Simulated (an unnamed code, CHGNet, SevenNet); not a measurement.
## ZnGa2Te4 (I-4, No. 82, 7 atoms in the cell; start mp-15777): properties by level of theory

```csv
level (code),lattice constant a (Å),c axis length (Å)
CHGNet 0.3.0,6.078,12.101
CHGNet-r²SCAN,6.041,11.754
SevenNet-0,6.082,12.003
SevenNet-l3i5,6.074,12.010
PBEsol (unnamed code),5.928,11.783
```

Caveats: the relaxation could not lower the start's symmetry, so the cell can be a saddle point above a distorted one (CHGNet 0.3.0, CHGNet-r²SCAN, SevenNet-0, SevenNet-l3i5, PBEsol). The unnamed code's density-functional and Hartree–Fock values are scalar-relativistic unless marked +SOC, with PAW data made under PBE.

Static lattice: no zero-point or thermal effects.

A start named mp-… is a Materials Project structure, which need not be a measured phase.

The unnamed code is a program for electronic structure.
